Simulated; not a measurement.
The reference is CuAu (space group P4/mmm, No. 123; a = 2.869 Å, c = 3.645 Å; relaxed with 0.1 eV smearing). Axes: x, y, z lie along a, b, c of the conventional cell.

Computed with PBE (PAW; 420 eV plane waves; no spin-orbit coupling).

Before the change:

- Pressure = 0.0 GPa
- Shortest interatomic distance = 2.727 Å
- Band gap = zero

Modification: the cell is stretched by 0.50 % along x with no lateral relaxation; the atoms relax in the strained cell.

**Question.** How does this affect the pressure, shortest interatomic distance, energy relative to the base and band gap?

**Answer.** The pressure (mean of the normal stresses, compression positive) goes from zero to -0.7 GPa; the shortest interatomic distance rises by 0.004 Å to 2.731 Å; the energy is nearly the same; the band gap is still zero.

Whether these cells are dynamically stable was not tested. All final runs are without spin polarisation.
